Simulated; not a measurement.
A geometry from early in the relaxation of the (211) surface of rock-salt CaO in its 1x1 cell (cut with top plane Ca + O, bottom plane Ca + O), outermost plane spacing 0.99 Å in the ideal cut.

```yaml
crystal:
  lattice:
    - [3.41620, 0.00000, 0.00000]
    - [0.00000, 8.36795, 0.00000]
    - [0.00000, 0.00000, 27.00000]
  atoms:
    - { symbol: Ca, position: [0.50000, 0.31330, 0.30279] }
    - { symbol: O, position: [0.50000, 0.81838, 0.30281] }
    - { symbol: Ca, position: [0.00000, 0.68731, 0.33515] }
    - { symbol: O, position: [0.00000, 0.18527, 0.33583] }
    - { symbol: Ca, position: [0.50000, 0.99785, 0.36764] }
    - { symbol: O, position: [0.50000, 0.49699, 0.36914] }
    - { symbol: Ca, position: [0.00000, 0.33308, 0.40974] }
    - { symbol: O, position: [0.00000, 0.83423, 0.40952] }
    - { symbol: Ca, position: [0.50000, 0.66764, 0.44475] }
    - { symbol: O, position: [0.50000, 0.16599, 0.44471] }
    - { symbol: Ca, position: [0.00000, 0.00038, 0.48174] }
    - { symbol: O, position: [0.00000, 0.50080, 0.48161] }
    - { symbol: Ca, position: [0.50000, 0.33296, 0.51826] }
    - { symbol: O, position: [0.50000, 0.83254, 0.51839] }
    - { symbol: Ca, position: [0.00000, 0.66569, 0.55525] }
    - { symbol: O, position: [0.00000, 0.16734, 0.55529] }
    - { symbol: Ca, position: [0.50000, 0.00026, 0.59026] }
    - { symbol: O, position: [0.50000, 0.49910, 0.59048] }
    - { symbol: Ca, position: [0.00000, 0.33548, 0.63236] }
    - { symbol: O, position: [0.00000, 0.83635, 0.63086] }
    - { symbol: Ca, position: [0.50000, 0.64602, 0.66485] }
    - { symbol: O, position: [0.50000, 0.14806, 0.66417] }
    - { symbol: Ca, position: [0.00000, 0.02004, 0.69721] }
    - { symbol: O, position: [0.00000, 0.51495, 0.69719] }
```

Model: 24-atom slab, Ca12O12, 10.8 Å thick at the start, 8x3x1 mesh, Fermi-Dirac 0.025 eV, dipole correction, one frame; start symmetry kept, larger cells not searched; no spin, no spin-orbit, no U.

Q: Which of the free atoms feel forces over three tenths of the largest in PBE run with an electronic-structure code, and what are they?

A: 

```json
[
 {"atom": "O2", "Fx (eV/Å)": "0.00", "Fy": "-0.15", "Fz": "1.12"},
 {"atom": "O24", "Fx (eV/Å)": "0.00", "Fy": "0.15", "Fz": "-1.12"},
 {"atom": "Ca1", "Fx (eV/Å)": "0.00", "Fy": "-0.08", "Fz": "1.07"},
 {"atom": "Ca23", "Fx (eV/Å)": "0.00", "Fy": "0.08", "Fz": "-1.07"},
 {"atom": "O6", "Fx (eV/Å)": "0.00", "Fy": "-0.80", "Fz": "-0.46"},
 {"atom": "O20", "Fx (eV/Å)": "0.00", "Fy": "0.80", "Fz": "0.46"},
 {"atom": "O4", "Fx (eV/Å)": "0.00", "Fy": "0.65", "Fz": "-0.53"},
 {"atom": "O22", "Fx (eV/Å)": "0.00", "Fy": "-0.65", "Fz": "0.53"},
 {"atom": "Ca5", "Fx (eV/Å)": "0.00", "Fy": "-0.71", "Fz": "-0.41"},
 {"atom": "Ca19", "Fx (eV/Å)": "0.00", "Fy": "0.71", "Fz": "0.41"},
 {"atom": "Ca3", "Fx (eV/Å)": "0.00", "Fy": "0.51", "Fz": "-0.56"},
 {"atom": "Ca21", "Fx (eV/Å)": "0.00", "Fy": "-0.51", "Fz": "0.56"}
]
```
